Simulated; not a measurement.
**Several settings converged on WSe2 (P3m1, 6 atoms in the cell)**

```
WSe2
1.0
    1.64820    -2.85477     0.00000
    1.64820     2.85477     0.00000
    0.00000     0.00000    13.02480
W Se
2 4
Direct
  0.33333   0.66667   0.25384
  0.66667   0.33333   0.75000
  0.33333   0.66667   0.87900
  0.66667   0.33333   0.37900
  0.66667   0.33333   0.12100
  0.33333   0.66667   0.62100
```

Base method: PBEsol, PAW files made with PBE (plane waves).

Base settings: basis.ecutwfc = 420 eV; kpoints.mp_grid.grid = 8 8 1; hamiltonian.xc = pbesol; hamiltonian.pseudopotentials = {kind: paw} (the program's default PAW files); scf.occupations.method = fermi_dirac; scf.occupations.width = 0.05 eV.

The count of work is k-points × plane waves × bands × iterations; it is no time. 

**The cutoff for other potential files**

Level: DFT, PBEsol, plane waves, harder PAW files (source: dft) made with PBE.

In this ladder: hamiltonian.pseudopotentials = {kind: paw, source: dft}.

The second cell is the first with its lattice scaled by 0.98.

The mesh stays at the base's, so the ladder's end is converged at best in this setting alone.

The first pressure column holds the program's estimate of the finite-basis (Pulay) stress, which hides part of the cutoff error; the other is without it.

Only quantities that move along the ladder and can be compared are tabulated.

```csv
basis.ecutwfc,free energy less the last step's (meV/atom),energy of the compressed cell less the first (meV/atom),pressure (GPa),pressure without the Pulay estimate (GPa),largest difference of a force vector from the last step's (eV/Å),count of work / last
340 eV,42128.82,-27.55,18.40,-2024.20,1.725,0.11
420 eV,5217.31,70.37,1.10,-296.84,0.317,0.16
530 eV,276.76,18.20,-2.03,-24.02,0.015,0.21
645 eV,5.84,17.63,-2.05,-2.83,0.000,0.30
760 eV,0.59,17.69,-2.05,-2.05,0.000,0.35
910 eV,0.32,17.69,-2.05,-2.05,0.000,0.50
1140 eV,0.15,17.69,-2.05,-2.05,0.000,0.64
1520 eV,0.00,17.69,-2.05,-2.05,0.000,1.0
```

Coarsest basis.ecutwfc that holds the pressure without the Pulay estimate within 0.5 GPa of the last step, with all finer ones: 760 eV, at 0.35 of the last step's count of work; the step before is off by 0.78 GPa.

Coarsest basis.ecutwfc that holds the free energy within 5 meV/atom of the last step, with all finer ones: 760 eV, at 0.35 of the last step's count of work; the step before is off by 5.8 meV/atom.

Coarsest basis.ecutwfc that holds the energy of the compressed cell less the first within 0.2 meV/atom of the last step, with all finer ones: 645 eV, at 0.30 of the last step's count of work; the step before is off by 0.52 meV/atom.

The energy difference between the two cells stays within 1 meV/atom of the last step's from 530 eV on, the total only from 760 eV on: much of the error is common to both cells and cancels.

At the lowest cutoff the pressure without the Pulay estimate lies 2020 GPa under the last step's, the usual sign of Pulay stress in an incomplete plane-wave basis.

**The density cutoff**

The second cell is the first with its lattice scaled by 0.98.

The mesh stays at the base's, so the ladder's end is converged at best in this setting alone.

Only quantities that move along the ladder and can be compared are tabulated.

```csv
basis.ecutrho_ratio,free energy less the last step's (meV/atom),energy of the compressed cell less the first (meV/atom),pressure (GPa),largest difference of a force vector from the last step's (eV/Å)
2,-19.22,17.54,-1.21,0.031
3,-0.26,17.21,-2.10,0.000
4,-0.01,17.24,-2.12,0.000
5,0.00,17.24,-2.12,0.000
6,0.00,17.24,-2.12,0.000
8,0.00,17.24,-2.12,0.000
10,0.00,17.24,-2.12,0.000
12,0.00,17.24,-2.12,0.000
16,0.00,17.24,-2.12,0.000
```

Coarsest basis.ecutrho_ratio that holds the forces within 0.01 eV/Å of the last step, with all finer ones: 3; the step before is off by 0.031 eV/Å.

Coarsest basis.ecutrho_ratio that holds the energy of the compressed cell less the first within 0.2 meV/atom of the last step, with all finer ones: 3; the step before is off by 0.30 meV/atom.

Coarsest basis.ecutrho_ratio that holds the pressure within 0.05 GPa of the last step, with all finer ones: 3; the step before is off by 0.91 GPa.

The energy difference between the two cells stays within 1 meV/atom of the last step's from 2 on, the total only from 3 on: much of the error is common to both cells and cancels.

**The relaxed cell against the cutoff**

On WSe₂ (P6_3/mmc, 6 atoms in the cell): atoms on their sites.

In this ladder: relax = cell and atoms.

The mesh stays at the base's, so the ladder's end is converged at best in this setting alone.

Only quantities that move along the ladder and can be compared are tabulated.

```csv
basis.ecutwfc,relaxed volume (Å³/atom),relaxation steps
295 eV,20.916,21
355 eV,20.930,9
420 eV,20.915,6
505 eV,20.918,6
630 eV,20.922,6
840 eV,20.923,6
```

From 295 eV on, the relaxed volume stays within 0.021 Å³/atom of the last step's.

The program relaxes on a stress corrected for the finite basis.

On the base run: the starting cell has typed, rounded lattice constants, without a prior relaxation at this level. Its lattice was rescaled by up to half a per cent. One atom was moved a little off its site on purpose. Spin polarisation is off. In the base run, forces exceed 1 eV/Å.

Left out of this page: 1 run of the series failed or unconverged.

Keys are those of the program.
